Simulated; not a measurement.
## GePd (model structure, started from the WC type, P-6m2, No. 187, 2 atoms in the cell): equilibrium volume per atom by level of theory

No measured value is used here. The r²SCAN run relaxed to a different, flattened cell (a = 3.72 Å, c = 2.85 Å), while the other three kept a tall one (PBE: a = 3.06 Å, c = 3.98 Å). Its volume therefore belongs to another structure of the same symmetry and can't be compared with theirs as an effect of the functional alone.

| level (code) | value (Å³/atom) |
|---|---|
| PBE | 16.19 |
| PBEsol | 15.41 |
| PBE-D3(BJ) | 15.50 |
| r²SCAN | 17.08 |

The crystal itself was run without spin with PBE, PBEsol, PBE-D3(BJ), r²SCAN; a magnetic state was not tried in these runs. The program's density-functional and Hartree–Fock values are scalar-relativistic unless marked +SOC, with PAW data made under PBE.

A model structure was made by putting elements into a prototype or built by hand; it is no filed structure, need not be a known phase, and can be a saddle point held by its symmetry.

The program is a first-principles code.
